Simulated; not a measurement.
**Response to strain in Mg2Sn**

Base system: Mg₂Sn (space group Fm-3m, No. 225; a = 6.818 Å; relaxed with 0.1 eV smearing). Axes: x, y, z lie along the cube axes.

Strains are applied to the cell and any free atomic positions relax; under biaxial strain the out-of-plane vector relaxes too.

Calculations: DFT with PBE, PAW potentials and a 420 eV plane-wave cutoff, scalar-relativistic without spin-orbit coupling, earlier PAW set.

Candidates:
(a) uniaxial strain ε_xx = +1.58 %
(b) isotropic strain −2.67 %
(c) biaxial strain −2.47 %, plane normal [001], relaxed out of plane
(d) uniaxial strain ε_xx = −2.13 %

Notes on the quantities. energy relative to the base: free energy F.

### Question
Order them by energy relative to the base, highest first.

### Answer
(b) isotropic strain −2.67 % (+23 meV/atom), (c) biaxial strain −2.47 %, plane normal [001], relaxed out of plane (+8.3 meV/atom), (d) uniaxial strain ε_xx = −2.13 % (+2.7 meV/atom), (a) uniaxial strain ε_xx = +1.58 % (+1.4 meV/atom)

Stability against distortions was not tested.
